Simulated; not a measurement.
Start from PbO (space group P4/nmm, No. 129; a = 4.0342 Å, c = 4.9937 Å; layered, stacked along the Cartesian z axis). Axes: x, y, z lie along a, b, c of the conventional cell.

Method: Kohn–Sham DFT with the PBE-D3(BJ) functional, run with PAW and 420 eV plane waves, without spin-orbit coupling.

The change: the cell is stretched by 1.80 % along z with no lateral relaxation, atoms relaxed at fixed cell.

Predict the stress tensor and what it implies for the stiffness.

Stress of the strained cell less that of the base (GPa, compression positive):
```
  -0.25    0.00    0.00
   0.00   -0.25    0.00
   0.00    0.00   -0.35
```

Then −Δσ_ii/ε with ε = 0.0180 gives secant stiffness values (nonlinear terms included at this strain): C33 ≈ 19 GPa, C13 ≈ 14 GPa and C23 ≈ 14 GPa.

Whether these cells are dynamically stable was not tested. The program warned that a D3 coordination switch lies within reach, so dispersion energies are less smooth here.
